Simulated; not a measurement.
Given:

```
SnSe
1.0
    5.18429     0.00000     0.00000
    0.00000     5.18429     0.00000
    0.00000     0.00000    18.79633
Sn Se
2 2
Direct
  0.50000   0.00000   0.56137
  0.00000   0.50000   0.43863
  0.00000   0.00000   0.50000
  0.50000   0.50000   0.50000
```

The cell is a hypothetical litharge-type single layer of SnSe with vacuum along c, not the layered orthorhombic bulk phase. These are PBEsol, rigid bands (plane waves, PAW, scalar-relativistic) values and carry that method's errors. Condition of this run: biaxial strain +2 %. How the cell was made: cell and atoms relaxed with PBEsol, then loaded as said.

### Question
Predict the electron conductivity mass (n e² τ/σ) at 300 K, by direction if it differs.

### Answer
0.66 mₑ, the same along both in-plane axes; the sheet doesn't conduct across the vacuum.

### Question
And the band gap?

### Answer
1.14 eV at this level; semilocal functionals usually fall short of the measured gap.

Rigid bands, one relaxation time for all states, no polarons. Spin-orbit coupling is left out; it can shift and split the band edges, and so change the gap and the masses.
